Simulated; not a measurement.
This concerns the formation energy of the neutral 2 V_Nb in NbN (rock salt, Fm-3m). Reaction: 32 NbN (rock salt) → cell A + 2 Nb (bcc).

A: a supercell of 64 sites of NbN (rock salt, Fm-3m) with two empty Nb sites amid 6 N; the closest two of these centres are 7.7 Å apart; partly filled levels (a metallic host or states in the gap) with PBE; spin state with PBE: run without spin.

Method: PAW, neutral cells at 0 K with nuclei at rest, on structures from PBE. The program runs with its default PAW set. Other levels take these structures. The lattices are those relaxed with PBE, so at other levels the solids can be strained, which adds to the spread. Larger cells are relaxed from a start prepared with the learned potential CHGNet, on a coarser mesh till forces fall under 0.03 eV/Å, which some starts already meet. A dispersion term (D3(BJ), or D4 for r2SCAN) was computed beside these levels and is taken off wherever the name lacks it. The d electrons get no Hubbard U. Mesh and cell size may move defect energies by 0.1 eV or more. The value holds for the reservoirs listed; other chemical potentials shift it. Cell A has symmetry Im-3m within 0.02 Å and got no random move, so less symmetric positions, which may lie lower, weren't tried. The ideal host is held by its symmetry; this phase can be unstable at 0 K, and cells of lower symmetry may take up part of its distortion.

Levels: PBE, PBE+D3(BJ), LDA, PBEsol, RPBE.

Q: Do the levels agree on the sign?

A: downhill: PBE (-0.81), RPBE (-1.63); uphill: PBE+D3(BJ) (0.81), LDA (1.63), PBEsol (0.80) (values in eV; within 0.05 eV of zero counts as too close to call). The levels shown span 3.26 eV, from RPBE (-1.63) to LDA (1.63). They disagree on the sign.
